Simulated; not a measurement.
Defect: interstitial Mg in beta Si3N4, charge state +2. The step: a direct jump of one Mg atom; the atom moves 1.49 Å along (0.00, 0.00, 0.51) of the unit cell; the moving atom starts with neighbours N at 2.36, N at 2.37, N at 2.39, N at 2.40, N at 2.40, N at 2.42; 2 Si at 2.84, 2 Si at 2.85, 2 Si at 2.87 Å and ends with N at 2.36, N at 2.37, N at 2.39, N at 2.40, N at 2.40, N at 2.42; 2 Si at 2.84, 2 Si at 2.85, 2 Si at 2.87 Å. A PBE band (plane-wave PAW, the Γ point alone, 84 host sites, 22 SCF runs with any check of the saddle's order, static, no finite-size correction) gives a forward barrier of 0.10 eV. The saddle point's order was not checked, and it lies on a symmetry element of the cell, where a band can be held. The charge state is imposed; whether it is stable for some Fermi level was not computed. Sites that were not tried may lie lower.

Single points at the band's start and saddle point can refine it. Two levels were run at the band's geometries:

- PBE, a 2×2×2 k-point mesh shifted by half a step along c
- r2SCAN at 500 eV, the Γ point alone

### Question
Which of these move the barrier by more than 0.1 eV, and how far does each move it?

### Answer
Not one does. PBE, a 2×2×2 k-point mesh shifted by half a step along c: -0.01 eV; r2SCAN at 500 eV, the Γ point alone: +0.01 eV. Each functional is compared with PBE at the same k-points.

The program is a code for electronic structure.
